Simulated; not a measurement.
Data:

```xyz
2
Lattice="4.0033 0.0000 0.0000 0.0000 4.0033 0.0000 2.0016 -2.0016 2.7999" Properties=species:S:1:pos:R:3 pbc="T T T"
Zn     0.0000     0.0000     0.0000
Se     4.0033     2.0016     1.4000
```

No spin polarisation.

Computed with plane-wave PAW DFT at the PBEsol level (unnamed code 420 eV), spin-orbit coupling left out. Γ-centred 10×10×10 mesh, Fermi–Dirac width 0.05 eV.

Q: What is the computed band gap?

A: 1.20 eV.

Q: What is the computed valence-band top at Γ (three highest levels, from the VBM)?

A: 0.00, -0.04, -0.04 eV.

Q: What is the computed mean in-plane stress (compression positive)?

A: -0.4 GPa.

The cells carry an imposed strain or load. No phonon test of stability was made. The cell was made from ZnSe in the zinc blende structure (space group F-43m, No. 216) by this change: biaxial strain +0.50 %, plane normal [001], relaxed out of plane.
